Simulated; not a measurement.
Band offset of GaN/Al0.75Ga0.25N (110) on GaN by the potential line-up, from a (110) superlattice of 8 layers of GaN and 8 of Al0.75Ga0.25N (both in the zinc blende type), in-plane lattice that of GaN; the cell holds Ga40N64Al24 (GaN held in this type, which need not be the stable form; the alloy is one fixed pattern in a 16-atom cell, repeated, and so ordered). Offsets are the edge of Al0.75Ga0.25N less that of GaN.

Methods: PBE (plane waves to 420 eV, PAW); HSE06 (plane waves to 420 eV, PAW). Geometries and values that name no level are of the first. Scalar-relativistic, without spin–orbit coupling; PBE gaps are too small against experiment. Its k-point mesh 4×3×1, Fermi–Dirac width 0.01 eV. HSE06 ran on meshes of its own (6×5×6, 3×2×6); its edges and gaps are taken over the mesh and over extra points off it, mostly where PBE has its edges.

```csv
quantity (eV),GaN,Al0.75Ga0.25N
valence edge over the bulk's mean potential (HSE06),3.290,2.731
conduction edge over the same (HSE06),6.040,6.667
```

In the superlattice the mean electrostatic potential energy in Al0.75Ga0.25N lies +0.200 eV against that in GaN (PBE).

### Question
Work out the offsets and the type of alignment.

### Answer
Valence: 2.731 − (3.290) + (+0.200) = -0.359 eV. Conduction: 6.667 − (6.040) + (+0.200) = +0.827 eV. The junction is type I (straddling).
